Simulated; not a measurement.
**P: response to strain**

The reference is P in the black-P type structure (space group Cmce, No. 64; layered, stacked along the Cartesian y axis).

```yaml
crystal:
  lattice:
    - [1.67496, -4.94909, 0.00000]
    - [1.67496, 4.94909, 0.00000]
    - [0.00000, 0.00000, 3.82668]
  atoms:
    - { symbol: P, position: [0.88882, 0.11118, 0.05683] }
    - { symbol: P, position: [0.11118, 0.88882, 0.94317] }
    - { symbol: P, position: [0.38882, 0.61118, 0.44317] }
    - { symbol: P, position: [0.61118, 0.38882, 0.55683] }
```

Cartesian axes are those of the cell as printed.

Strains are applied to the cell and any free atomic positions relax; under biaxial strain the out-of-plane vector relaxes too.

The values are results of PBEsol-D3(BJ), no spin-orbit coupling, not measurements. At this level the relaxed reference is a metal and much denser than real black phosphorus, which is a semiconductor, so the responses below are those of this over-contracted metallic cell.

Notes on the quantities. pressure: mean of the normal stresses, compression positive; energy relative to the base: free energy F.

```csv
variant,pressure,volume per atom,energy relative to the base
base,0.0 GPa,15.86 Å³,0 meV/atom
"biaxial strain −0.38 %, plane normal [001], relaxed out of plane",0.3 GPa,15.80 Å³,–
"biaxial strain +0.35 %, plane normal [001], relaxed out of plane",-0.3 GPa,15.92 Å³,–
isotropic strain −3.57 %,6.8 GPa,14.22 Å³,+33 meV/atom
isotropic strain −1.94 %,3.5 GPa,14.96 Å³,+9.5 meV/atom
isotropic strain −0.19 %,0.3 GPa,15.77 Å³,+0.1 meV/atom
uniaxial strain ε_xx = +0.14 %,-0.1 GPa,15.88 Å³,0.0 meV/atom
uniaxial strain ε_yy = −2.69 %,1.5 GPa,15.43 Å³,+4.2 meV/atom
uniaxial strain ε_yy = +4.48 %,-1.5 GPa,16.57 Å³,+9.7 meV/atom
```

Without a gap, stresses and small strain energies can depend on the k-mesh, which is 15×15×12 for the base. Whether these cells are dynamically stable was not tested.
